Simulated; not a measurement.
Base system: GaS in the beta-GaS type structure (space group P6_3/mmc, No. 194; layered, stacked along the Cartesian z axis).

```
CELL_PARAMETERS angstrom
      3.57932     0.00000     0.00000
     -1.78966     3.09978     0.00000
      0.00000     0.00000    15.56521
ATOMIC_POSITIONS crystal
  Ga 0.33333 0.66667 0.17171
  Ga 0.66667 0.33333 0.67171
  Ga 0.66667 0.33333 0.82829
  Ga 0.33333 0.66667 0.32829
  S  0.33333 0.66667 0.60286
  S  0.66667 0.33333 0.10286
  S  0.66667 0.33333 0.39714
  S  0.33333 0.66667 0.89714
```

Cartesian axes are those of the cell as printed.

Calculations: r2SCAN+rVV10 (plane waves to 500 eV, PAW, spin-orbit coupling left out).

Before the change:

The band gap comes out as 1.86 eV. The valence-band top at Γ is 0.00, -1.39, -1.50 eV.

The change: a pure shear with ε_xz = ε_zx = 0.0133; the atoms relax in the strained cell.

Problem. What happens to the band gap?

Solution. The band gap is still 1.86 eV.

Problem. How does this affect the valence-band top at Γ?

Solution. The valence-band top at Γ (three highest levels, from the VBM) becomes 0.00, -1.40, -1.50 eV (base: 0.00, -1.39, -1.50 eV).

Problem. What does the calculation give for the energy relative to the base after the change?

Solution. The energy goes up by 0.5 meV/atom.

Stability against distortions was not tested.

The program is a quantum-chemistry and plane-wave code.
